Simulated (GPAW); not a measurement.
A self-consistent single point of Ta2Co (I4/mcm, 6 atoms in the cell) with GPAW.

Level of theory: PBEsol, GPAW PAW datasets PBEsol (made by gpaw-setup) (plane waves; GPAW).

The change in words: lattice scaled by 0.98. Reference geometry:
```yaml
crystal:
  lattice:
    - [-3.04214, 3.04214, 2.48276]
    - [3.04214, -3.04214, 2.48276]
    - [3.04214, 3.04214, -2.48276]
  atoms:
    - { symbol: Ta, position: [0.16135, 0.66135, 0.82270] }
    - { symbol: Ta, position: [0.83865, 0.33865, 0.17730] }
    - { symbol: Ta, position: [0.66135, 0.83865, 0.50000] }
    - { symbol: Ta, position: [0.33865, 0.16135, 0.50000] }
    - { symbol: Co, position: [0.75000, 0.75000, 0.00000] }
    - { symbol: Co, position: [0.25000, 0.25000, 0.00000] }
```

Reference input (self-consistent single point, DFT PBEsol, plane waves, GPAW PAW datasets PBEsol (made by gpaw-setup)): mode = pw; ecut = 800 eV; xc = PBEsol; kpts = 6 6 6; mesh shift (steps) = 0 0 0; occupations.name = fermi-dirac; occupations.width = 0.1 eV; nbands = -14; symmetry.symmorphic = false; symmetry.tolerance = 0.0005; maxiter = 100. This run's input differs from it in these lines:

```diff
@@ -5,11 +5,11 @@
 atoms = Atoms(['Ta', 'Ta', 'Ta', 'Ta', 'Co', 'Co'],
-              cell=[[-3.042140, 3.042140, 2.482760],
-                    [3.042140, -3.042140, 2.482760],
-                    [3.042140, 3.042140, -2.482760]],
-              positions=[[4.023839, 0.981699, -0.000000],
-                         [-0.981699, 2.060441, 2.482760],
-                         [2.060441, 0.981699, 2.482760],
-                         [0.981699, 2.060441, 0.000000],
-                         [0.000000, 0.000000, 3.724140],
-                         [0.000000, 0.000000, 1.241380]],
+              cell=[[-2.981297, 2.981297, 2.433105],
+                    [2.981297, -2.981297, 2.433105],
+                    [2.981297, 2.981297, -2.433105]],
+              positions=[[3.943362, 0.962065, 0.000000],
+                         [-0.962065, 2.019232, 2.433105],
+                         [2.019232, 0.962065, 2.433105],
+                         [0.962065, 2.019232, 0.000000],
+                         [-0.000000, 0.000000, 3.649657],
+                         [0.000000, 0.000000, 1.216552]],
               pbc=True)
```

Output, abridged:

```
     iter     time        total  log10-change:
                         energy   eigst   dens
iter:   1 --:--:--   -64.737725
iter:   2 --:--:--   -63.299410   -0.82  -1.26
iter:   3 --:--:--   -62.670365   -1.39  -1.31
iter:   4 --:--:--   -62.110169   -1.16  -1.38
iter:   5 --:--:--   -62.035333   -1.06  -1.64
iter:   6 --:--:--   -61.839796   -2.32  -1.89
iter:   7 --:--:--   -61.855147   -2.85  -2.30
iter:   8 --:--:--   -61.871748c  -2.79  -2.47
iter:   9 --:--:--   -61.845221c  -2.29  -2.35
iter:  10 --:--:--   -61.841095c  -3.81  -2.70
iter:  11 --:--:--   -61.842331c  -3.73  -3.28
iter:  12 --:--:--   -61.841216c  -3.95  -3.01
iter:  13 --:--:--   -61.841392c  -4.72  -3.52
iter:  14 --:--:--   -61.841235c  -5.08  -3.48
iter:  15 --:--:--   -61.841227c  -5.84  -4.06c
iter:  16 --:--:--   -61.841211c  -6.72  -4.14c
iter:  17 --:--:--   -61.841210c  -6.40  -4.23c
iter:  18 --:--:--   -61.841206c  -7.26  -4.30c
iter:  19 --:--:--   -61.841199c  -7.12  -4.41c
iter:  20 --:--:--   -61.841195c  -7.14  -4.42c
iter:  21 --:--:--   -61.841201c  -7.32  -4.57c
iter:  22 --:--:--   -61.841200c  -7.55c -4.73c
Converged after 22 iterations.

Dipole moment: (-0.000000, 0.000000, -0.000004) |e|*Ang

Energy contributions relative to reference atoms: (reference = -1771922.282220)

Kinetic:        +74.411230
Potential:      -69.593552
External:        +0.000000
XC:             -65.490130
Entropy (-ST):   -0.162864
Local:           -1.087316
SIC:             +0.000000
--------------------------
Free energy:    -61.922632
Extrapolated:   -61.841200

Showing only first 2 kpts
 Kpt  Band  Eigenvalues  Occupancy
  0    33     12.46737    1.93543
  0    34     12.66485    1.61242
  0    35     12.66485    1.61242
  0    36     13.32771    0.01094

  1    33     12.44060    1.95022
  1    34     12.57860    1.81576
  1    35     12.61593    1.74312
  1    36     13.28993    0.01592

Fermi level: 12.80741

No gap
   [... lines left out ...]
  0 Ta   -0.12275   -0.12275    0.00000
  1 Ta    0.12275    0.12275    0.00000
  2 Ta    0.12275   -0.12275    0.00000
  3 Ta   -0.12275    0.12275    0.00000
  4 Co    0.00000    0.00000   -0.00000
  5 Co   -0.00000    0.00000    0.00000

Stress tensor:
    -0.080573    -0.000000    -0.000000
    -0.000000    -0.080573     0.000000
    -0.000000     0.000000    -0.073019
Stress (GPa, Voigt): [-12.9092 -12.9092 -11.699    0.      -0.      -0.    ]
```

The run converged in 22 iterations. GPAW prints stress with tension positive. Against the reference run the free energy goes up by 24.5 meV/atom, the pressure goes from -3.16 to 12.51 GPa and the largest force goes from 0.009 to 0.174 eV/Å.

The starting cell comes from a database of computed structures (which also holds hypothetical and non-ambient phases and stackings), without a prior relaxation at this level. For this run, on top of that: lattice scaled by 0.98. Spin polarisation is off. With a pressure of about 13 GPa the cell is away from its equilibrium volume at this level.

Cost on one core of a shared machine: roughly 90 s.
